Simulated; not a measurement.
A user runs the unnamed code on SiSe₂ (Ibam, 6 atoms in the cell) and asks whether the run is sound. The aim is a self-consistent single point with DFT, PBE, plane waves, default PAW files.

Cell that was meant: a = 6.5249 Å, b = 6.5249 Å, c = 6.5249 Å, α = 123.62°, β = 80.99°, γ = 127.08°.

Part of the input:

Unnamed-code input:
```yaml
    - { symbol: Se, position: [0.37935000, 0.70322000, 0.08257000] }
    - { symbol: Se, position: [0.62065000, 0.29678000, 0.91743000] }
basis:
  ecutwfc: 105.0
kpoints:
  mp_grid:
    grid: [6, 6, 6]
```

Log, with long lists cut:

```
   [... lines left out ...]
Symmetry: 8 space group operations
Space group: Ibam (ITA 72), of the structure as read, at distance tolerance 5.6e-5 Å
k-points: 46 of 216
Initial density: superposition of atomic densities (neutral atoms: chi_scale 0, normalization atom), corrected by the library's trained network
Initial wavefunctions: pseudopotential atomic-orbital guess
Eigensolver: davidson
Functional: x = pbe(κ = 0.804, μ = 0.2195149727645171), c = pbe(β = 0.06672455060314922)
SCF iter   1: F=—  HF=-22908.489380 eV  |F-HF|=—  |Δ(HF+E_count)|=         —  Δρ=1.74e-1  dr2=3.01e1  ethr=1.77e-3  ⟨swp⟩=4.3  Hψ=7088  notcnv=0  defer=264
all-band conjugate gradients solve this SCF's bands
preconditioner: auto → Resta (q_TF=auto, 2.347 Å⁻¹)
SCF iter   2: F=—  HF=-22839.034345 eV  |F-HF|=—  |Δ(HF+E_count)|=    6.95e1  Δρ=9.25e-2  dr2=6.03e0  ethr=1.77e-3  ⟨swp⟩=3.2  Hψ=6000  notcnv=0  defer=274
   [... lines left out ...]
SCF iter   6: F=—  HF=-22825.733647 eV  |F-HF|=—  |Δ(HF+E_count)|=   1.97e-3  Δρ=5.26e-5  dr2=4.23e-6  ethr=3.61e-7  ⟨swp⟩=2.0  Hψ=2620  notcnv=0  defer=275
SCF iter   7: F=—  HF=-22825.735035 eV  |F-HF|=—  |Δ(HF+E_count)|=   1.39e-3  Δρ=1.34e-5  dr2=2.91e-7  ethr=5.87e-9  ⟨swp⟩=2.1  Hψ=3620  notcnv=0  defer=168
SCF iter   8: F=-22825.735035 eV  HF=-22825.735035 eV  |F-HF|=7.36e-8  |Δ(HF+E_count)|=   3.50e-7  Δρ=2.79e-6  dr2=1.40e-8  ethr=1.39e-10  ⟨swp⟩=10.5  Hψ=7712  notcnv=0
SCF 1 converged in 8 iterations: F = -22825.735035 eV  dr2 = 1.40e-8
Free energy (F): -22825.735035 eV
Internal energy: -22825.735035 eV  (E = F + TS)
E sigma→0 (E₀):  -22825.735035 eV
Fermi energy:    2.804991 eV
--- Forces (eV/Å), atoms counted from 1 ---
  atom   1  Si     0.00000000     0.00000000    -0.00000000
  atom   2  Si     0.00000000     0.00000000     0.00000000
  atom   3  Se    -1.07328146     3.50438412     0.00000000
  atom   4  Se     1.07328146    -3.50438412    -0.00000000
  atom   5  Se    -1.07328146    -3.50438412    -0.00000000
  atom   6  Se     1.07328146     3.50438412     0.00000000
--- Stress (GPa, compression-positive) ---
       -1.747265      -0.000000      -0.000000
       -0.000000     -14.882296      -0.000000
       -0.000000      -0.000000      -8.527931
  P = ⅓ Tr σ = -8.3858 GPa (-83.858 kbar)
  The stress holds the Pulay correction. Without it, at fixed plane waves, as pw.x and ABINIT print it: P = -922.0176 GPa
```

Question: Is this run sound? If not, what is wrong?

Answer: The run is not sound. The fault is a basis or grid far too coarse for these potentials. Far below the cutoff that the potentials were made for, the basis cannot represent the orbitals near the nuclei, and energies, forces and above all the stress go wrong. To fix it, restore the cutoff that the potentials need and check convergence. The run converged in 8 iterations without an error; against the sound input the free energy rises by 54.1 eV/atom, the pressure goes from 3.30 to -8.39 GPa, the largest force goes from 0.725 to 3.665 eV/Å and the gap on the mesh goes from 2.025 to 2.629 eV. At a fixed set of plane waves, without the program's Pulay estimate, the pressure is -922.02 GPa against 3.28 GPa.

The sound input it was made from differs as follows (other fixes are possible):
```diff
-  ecutwfc: 105.0
+  ecutwfc: 420.0
```

With that input, the run converged in 6 iterations: free energy E − TS (on the zero of these files) -23150.5485 eV; top of the valence band (on the code's own zero) 4.12 eV; gap on the k-point mesh 2.02 eV; pressure 3.30 GPa; largest force (vector length) 0.725 eV/Å (DFT, PBE, plane waves, default PAW files).

On the sound input: the starting cell comes from a database of computed structures (which also holds hypothetical and non-ambient phases and stackings), without a prior relaxation at this level. Its lattice was rescaled by a random factor within 2.5 % of one. With a pressure of about 3 GPa the cell is away from its equilibrium volume at this level. The unnamed code's pressure includes its estimate of the finite-basis (Pulay) stress.
